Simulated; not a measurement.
A structure of fluorite-like CuAl2 (0 0 1) on silicon (0 0 1) (film strained to the substrate, faces as cut) off equilibrium:

```
CELL_PARAMETERS angstrom
      3.86787     0.00000    -0.04261
      0.00000     3.86787    -0.01663
     -0.32886    -1.09702    29.31160
ATOMIC_POSITIONS crystal
  Si 0.94896 0.99327 0.07177
  Si 0.44570 0.94864 0.02299
  Si 0.46467 0.52800 0.16476
  Si 0.95597 0.51017 0.11814
  Si 0.98448 0.05875 0.25787
  Si 0.47529 0.04355 0.21129
  Si 0.50382 0.58668 0.35102
  Si 0.99465 0.57314 0.30444
  Si 0.02338 0.11557 0.44447
  Si 0.51365 0.10089 0.39764
  Si 0.54922 0.67466 0.53783
  Si 0.03943 0.63228 0.49131
  Al 0.71733 0.30475 0.60368
  Al 0.21297 0.83215 0.61034
  Al 0.24022 0.84001 0.71614
  Al 0.74394 0.33736 0.71619
  Al 0.76951 0.38392 0.82407
  Al 0.27069 0.88072 0.82402
  Al 0.29135 0.92277 0.93221
  Al 0.79285 0.42162 0.93198
  Cu 0.72511 0.81542 0.66161
  Cu 0.25704 0.35981 0.77006
  Cu 0.77999 0.90410 0.87813
  Cu 0.29981 0.43878 0.98618
```

These are PBE (plane waves to 420 eV, PAW) values and carry that method's errors. Scalar-relativistic, without spin–orbit coupling; the runs are not spin-polarised. Its k-point mesh 8×8×1, Fermi–Dirac width 0.05 eV.

**Question.** What forces act on the atoms (eV/Å, in the order given), and what is the pressure?

**Answer.** 
```tsv
atom	Fx	Fy	Fz
Si1	0.114	-0.026	-0.613
Si2	-0.051	0.131	0.794
Si3	0.009	-0.029	-0.007
Si4	-0.030	-0.053	0.068
Si5	-0.018	-0.034	0.001
Si6	0.009	-0.013	0.011
Si7	-0.025	-0.029	0.013
Si8	0.021	0.018	0.008
Si9	-0.076	0.022	-0.119
Si10	0.050	0.051	0.073
Si11	-0.123	0.141	0.059
Si12	0.065	0.041	-0.133
Al13	-0.127	-0.108	0.064
Al14	0.196	-0.300	0.124
Al15	0.036	-0.010	0.018
Al16	-0.033	0.027	0.043
Al17	-0.018	-0.028	-0.025
Al18	-0.050	0.020	-0.051
Al19	-0.056	-0.010	-0.010
Al20	0.004	-0.004	-0.136
Cu21	0.058	0.204	0.293
Cu22	-0.020	0.038	0.000
Cu23	-0.054	-0.042	-0.033
Cu24	0.120	-0.007	-0.441
```

Pressure: 1.33 GPa.
